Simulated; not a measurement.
## Worked example: self-consistent single point of LiCrS2 (P-3m1, 4 atoms in the cell) in the unnamed code

Method of the run: LDA (PW92), default PAW files made with PBE (plane waves; the unnamed code).

This input was run:

Unnamed-code input:
```yaml
# LiCrS2
crystal:
  lattice:
    - [3.483817, 0.000000, 0.000000]
    - [-1.741909, 3.017075, 0.000000]
    - [0.000000, 0.000000, 5.953466]
  atoms:
    - { symbol: Li, position: [0.000000, 0.000000, 0.500000] }
    - { symbol: Cr, position: [0.000000, 0.000000, 0.000000], spin: 3.0 }
    - { symbol: S, position: [0.666667, 0.333333, 0.776360] }
    - { symbol: S, position: [0.333333, 0.666667, 0.223640] }
basis:
  ecutwfc: 420.0
kpoints:
  mp_grid: { grid: [8, 8, 4] }
hamiltonian:
  xc: lda
  pseudopotentials: { kind: paw }
magnetization:
  spin_polarized: true
scf:
  occupations: { method: fermi_dirac, width: 0.02 }
output:
  forces: true
  eigenvalues: true
  stress: true
```

Output (repeated stretches shortened):

```
WARN the atoms were moved onto the symmetric positions of the space group found under crystal.symmetry.tolerance 1.0e-5 (fractional …
WARN dft: RAYON_NUM_THREADS=1 ignored (pool sized by the plan → 1); use --threads N
Pseudopotentials: kind: paw
Pseudopotential: Li, paw, valence charge 3
Pseudopotential: Cr, paw, valence charge 14
Pseudopotential: S, paw, valence charge 6
Crystal: 4 atoms, lattice volume = 62.577 Å³
Basis set: ecut = 420 eV, 1213 PW (Γ)
Bands: 20, of which v1, the nominal top of the filled ones, is band 15 counted from 1 (14 counted from 0)
Symmetry: 12 space group operations
Space group: P-3m1 (ITA 164), of the structure as read, at distance tolerance 4.0e-5 Å
Magnetic group: BNS 164.85 (UNI 1315), of the structure as read, at distance tolerance 4.0e-5 Å
k-points: 35 of 256
PAW frozen core: Cr, regenerated for the run's functional, and the local potential with it
PAW frozen core: S, regenerated for the run's functional, and the local potential with it
Initial density: superposition of atomic densities (chi_scale 0.1, normalization cell, long waves kept (reshape's long-wave potential 0.00 eV rms))
Starting moments: Σ|m| = 3 μB on 1 of 4 sites
Initial wavefunctions: pseudopotential atomic-orbital guess
Eigensolver: davidson
Functional: x = slater, c = lda
SCF iter   1: F=—  HF=-5267.979233 eV  |F-HF|=—  |Δ(HF+E_count)|=         —  Δρ=2.89e-2 (↑2.81e-2 ↓2.89e-2)  dr2=1.36e0  dr2_m=1.77e-1  M=2.995 μB ∫|m|=3.075 μB  β_m=0.30  ethr=3.10e-3  ⟨swp⟩=5.1  Hψ=6208  notcnv=0
Mixer restart at iter 1: flushing history
all-band conjugate gradients solve this SCF's bands
preconditioner: auto → Resta (q_TF=auto, 2.400 Å⁻¹)
spin=Collinear: Resta preconditioning applied to the charge; magnetization (m = ρ↑ − ρ↓) channel mixes plain (no charge-response kernel on spin).
SCF iter   2: F=—  HF=-5267.774787 eV  |F-HF|=—  |Δ(HF+E_count)|=   2.04e-1  Δρ=2.07e-2 (↑2.07e-2 ↓1.95e-2)  dr2=3.45e-1  dr2_m=1.36e-1  M=3.000 μB ∫|m|=3.120 μB  β_m=0.49  ethr=3.10e-3  ⟨swp⟩=2.0  Hψ=2381  notcnv=0  defer=65
SCF iter   3: F=—  HF=-5267.619037 eV  |F-HF|=—  |Δ(HF+E_count)|=   1.56e-1  Δρ=7.72e-3 (↑7.07e-3 ↓7.72e-3)  dr2=5.92e-2  dr2_m=1.71e-2  M=3.000 μB ∫|m|=3.161 μB  β_m=0.58  ethr=1.19e-3  ⟨swp⟩=2.0  Hψ=1834  notcnv=0  defer=67
SCF iter   4: F=—  HF=-5267.597147 eV  |F-HF|=—  |Δ(HF+E_count)|=   2.19e-2  Δρ=1.89e-3 (↑1.89e-3 ↓9.28e-4)  dr2=5.76e-3  dr2_m=3.54e-4  M=3.000 μB ∫|m|=3.190 μB  β_m=0.79  ethr=2.04e-4  ⟨swp⟩=2.5  Hψ=2314  notcnv=0  defer=67
SCF iter   5: F=—  HF=-5267.597602 eV  |F-HF|=—  |Δ(HF+E_count)|=   4.55e-4  Δρ=3.29e-4 (↑3.29e-4 ↓3.05e-4)  dr2=3.21e-4  dr2_m=1.75e-6  M=3.000 μB ∫|m|=3.189 μB  β_m=0.89  ethr=1.99e-5  ⟨swp⟩=2.2  Hψ=2250  notcnv=0  defer=67
SCF iter   6: F=—  HF=-5267.597631 eV  |F-HF|=—  |Δ(HF+E_count)|=   2.87e-5  Δρ=2.76e-4 (↑2.76e-4 ↓1.08e-4)  dr2=1.01e-4  dr2_m=4.92e-6  M=3.000 μB ∫|m|=3.190 μB  β_m=0.95  ethr=1.11e-6  ⟨swp⟩=1.9  Hψ=2236  notcnv=0  defer=67
SCF iter   7: F=—  HF=-5267.597632 eV  |F-HF|=—  |Δ(HF+E_count)|=   1.07e-6  Δρ=1.75e-5 (↑1.69e-5 ↓1.75e-5)  dr2=9.30e-7  dr2_m=1.42e-8  M=3.000 μB ∫|m|=3.191 μB  β_m=0.91  ethr=3.47e-7  ⟨swp⟩=2.4  Hψ=2093  notcnv=0  defer=67
SCF iter   8: F=—  HF=-5267.597632 eV  |F-HF|=—  |Δ(HF+E_count)|=   4.10e-7  Δρ=8.35e-6 (↑8.35e-6 ↓5.93e-6)  dr2=1.38e-7  dr2_m=1.57e-9  M=3.000 μB ∫|m|=3.191 μB  β_m=0.95  ethr=3.21e-9  ⟨swp⟩=2.5  Hψ=2224  notcnv=0  defer=67
SCF iter   9: F=—  HF=-5267.597632 eV  |F-HF|=—  |Δ(HF+E_count)|=   3.10e-8  Δρ=7.06e-7 (↑6.58e-7 ↓7.06e-7)  dr2=1.16e-9  dr2_m=3.09e-11  M=3.000 μB ∫|m|=3.191 μB  β_m=0.98  ethr=4.77e-10  ⟨swp⟩=2.3  Hψ=1996  notcnv=0  defer=67
SCF iter  10: F=-5267.597632 eV  HF=-5267.597632 eV  |F-HF|=4.94e-10  |Δ(HF+E_count)|=  2.26e-10  Δρ=4.60e-7 (↑4.60e-7 ↓3.63e-7)  dr2=5.43e-10  dr2_m=2.16e-12  M=3.000 μB ∫|m|=3.191 μB  ethr=4.02e-12  ⟨swp⟩=3.5  Hψ=4667  notcnv=0
SCF 1 converged in 10 iterations: F = -5267.597632 eV  dr2 = 5.43e-10
SCF converged after 10 iterations
Magnetization: 3.0000 μB (16.0000 up, 13.0000 down)
Absolute magnetization: 3.1908 μB (∫|ρ↑−ρ↓|, with the PAW one-centre terms)
Spin contamination: 0.0559 ħ² per cell (⟨S²⟩ above its minimum at these occupations)
Per-site moments (μB) at R_I (Å): [(0.003121524542507596, 1.0719186336383095), (2.66041121109887, 0.9950040238337431), (-0.022092044942283135, 0.9950040238337431), (-0.022092044942282934, 0.9950040238337432)]
Free energy (F): -5267.597632 eV
Harris-Foulkes:  -5267.597632 eV  (|F-HF|=4.94e-10)
Internal energy: -5267.597630 eV  (E = F + TS)
E sigma→0 (E₀):  -5267.597631 eV
Entropy (-TS):   -0.000003 eV (-0.001 meV/atom)
Fermi energy:    8.061669 eV
--- Per-component energies (eV) ---
  E_band       = -350.286125
  E_kinetic    = 578.983545
  E_local      = -2617.018115  (includes V_loc(G=0)·N_el)
  E_nonlocal   = 111.478012
  E_hartree    = 1103.787812
  E_xc         = -341.651396
  E_vxc        = -367.029333  (∫ρ·V_xc dr)
  E_paw        = -2298.750590  (= ΣΔE_a)
  E_vpaw       = -264.277473  (= ΣTr[D̂ρ^β])
  E_aug_tail   = 0.000368  (compensation charges beyond the density's cutoff)
  E_ewald      = -1805.098787
  E_core_change = 0.671520  (= ΣΔE_core)
  E_smearing   = -0.000003  (= −TS)
  E_closure    = -0.000000  (closes the sum)
  Σ components = -5267.597632   (vs F -5267.597632, Δ=0.00e0)
--- Forces (eV/Å), atoms counted from 1 ---
  atom   1  Li    -0.00000000     0.00000000     0.00000000
  atom   2  Cr    -0.00000000     0.00000000     0.00000000
  atom   3  S     -0.00000000     0.00000000     0.45481008
  atom   4  S      0.00000000    -0.00000000    -0.45481008
  max |Σ_I F_I| component: 2.31e-18 eV/Å
--- Stress (GPa, compression-positive) ---
       -5.652421      -0.000000       0.000000
       -0.000000      -5.652421       0.000000
        0.000000       0.000000      -5.912742
  P = ⅓ Tr σ = -5.7392 GPa (-57.392 kbar)
  The stress holds the Pulay correction. Without it, at fixed plane waves, as pw.x and ABINIT print it: P = -5.7814 GPa
--- Band table (eV; the first three rows and the last of 70) ---
  k-point 0 ↑: bands = ["-64.1826", "-36.8711", "-35.9001", "-35.8434", "-35.8434", "-6.1774", "-4.6118", "2.0319", "4.2950", "4.2950", "6.5558", "6.5558", "6.9311", "6.9565", "7.2914", "7.2914", "9.9223", "9.9223", "12.5536", "12.8692"]
  k-point 1 ↑: bands = ["-64.1826", "-36.8712", "-35.9000", "-35.8434", "-35.8434", "-6.0979", "-4.7629", "2.4550", "4.3011", "4.3011", "5.8923", "6.5485", "6.5485", "7.2626", "7.2626", "7.3540", "9.9871", "9.9871", "12.6653", "13.6077"]
  k-point 2 ↑: bands = ["-64.1826", "-36.8713", "-35.8998", "-35.8434", "-35.8434", "-5.9999", "-4.9289", "3.0618", "4.3072", "4.3072", "5.0337", "6.5421", "6.5421", "7.2334", "7.2334", "7.4142", "10.0537", "10.0537", "13.1587", "13.7794"]
  k-point 34 ↓: bands = ["-61.3600", "-36.8665", "-33.1826", "-33.1057", "-33.0960", "-4.2807", "-4.2792", "2.7250", "3.1417", "3.7018", "4.5349", "5.4339", "5.5477", "9.0972", "9.7102", "9.8325", "10.5624", "11.1892", "13.2996", "13.5522"]
```

The run converged in 10 iterations.

The starting cell comes from a database of computed structures (which also holds hypothetical and non-ambient phases and stackings), without a prior relaxation at this level. Its lattice was rescaled by up to half a per cent. With one magnetic atom in the cell only a parallel order is possible. With a pressure of about -6 GPa the cell is away from its equilibrium volume at this level. The unnamed code's pressure includes its estimate of the finite-basis (Pulay) stress.
